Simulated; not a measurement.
A junction of CdS and CdSe (zinc blende or diamond type) with the (001) plane, the lattice of CdS, plain interfaces has a valence offset of +0.55 eV and a conduction offset of -0.16 eV (CdSe less CdS; cell of 6/6 layers).

Plane-wave PAW runs of the program at 420 eV without spin–orbit coupling: superlattices relaxed at PBE give the line-up of the potential, and HSE06 the edges of the strained bulks, on coarser meshes and at the points of PBE's edges. Conduction edges are the lowest valleys, and lattices are PBE's, which mostly lie over measured ones. Materials are held in the type named, stable or not, and perovskites are cubic and untilted by symmetry.

The pair is picked from cases where an offset moves by 0.05 eV or more; larger jumps than 0.2 eV per 1 % of strain, or 0.6 eV, are left out as doubtful line-ups.

Question: How do they change on going to the (110) plane (cell of 7/7 layers)?

Answer: The valence offset moves by +0.11 eV to +0.66 eV, and the conduction offset moves by +0.07 eV to -0.09 eV.
